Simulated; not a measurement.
Band offset of GaAs/AlAs (0001) on GaAs by the potential line-up, from a (0001) superlattice of 13 layers of GaAs and 5 of AlAs (both in the wurtzite type), in-plane lattice that of GaAs; the cell holds Ga13As18Al5 (GaAs and AlAs held in this type, which need not be the stable form). Offsets are the edge of AlAs less that of GaAs.

Methods: PBE (plane waves to 420 eV, PAW); HSE06 (plane waves to 420 eV, PAW). Geometries and values that name no level are of the first. No spin–orbit coupling; PBE gaps are too small against experiment. Its k-point mesh 9×9×1, Fermi–Dirac width 0.01 eV. HSE06 ran on meshes of its own (6×6×3); its edges and gaps are taken over the mesh and over extra points off it, mostly where PBE has its edges.

| quantity (eV) | GaAs | AlAs |
|---|---|---|
| valence edge over the bulk's mean potential (HSE06) | 1.294 | 0.696 |
| conduction edge over the same (HSE06) | 2.304 | 3.088 |

In the superlattice the mean electrostatic potential energy in AlAs lies +0.119 eV against that in GaAs (PBE).

Problem. Work out the offsets and the type of alignment.

Solution. Valence: 0.696 − (1.294) + (+0.119) = -0.479 eV. Conduction: 3.088 − (2.304) + (+0.119) = +0.903 eV. The junction is type I (straddling).
